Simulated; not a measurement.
Zinc-blende MgSe (model structure) was calculated with PBEsol (PAW).

Run with plane-wave cutoff 500 eV, 10×10×10 k mesh, gaussian smearing 0.02 eV, scalar-relativistic PAW data made under PBE.

Cell (relaxed at this level):

```
CELL_PARAMETERS angstrom
      0.00000     2.96846     2.96846
      2.96846     0.00000     2.96846
      2.96846     2.96846     0.00000
ATOMIC_POSITIONS crystal
  Mg 0.00000 0.00000 0.00000
  Se 0.25000 0.25000 0.25000
```

**Question.** Estimate the band gap that the calculation returns.

**Answer.** 
- band gap = 2.52 eV (on the SCF k mesh)

Note: the relaxation could raise the start's symmetry but not lower it, so the cell can be a saddle point.

Spin–orbit coupling is not included.

The computed numbers hold no vibrational or temperature effects.

A model structure was made by putting elements into a prototype or built by hand; it is no filed structure, need not be a known phase, and can be a saddle point held by its symmetry.

The program is a first-principles code.
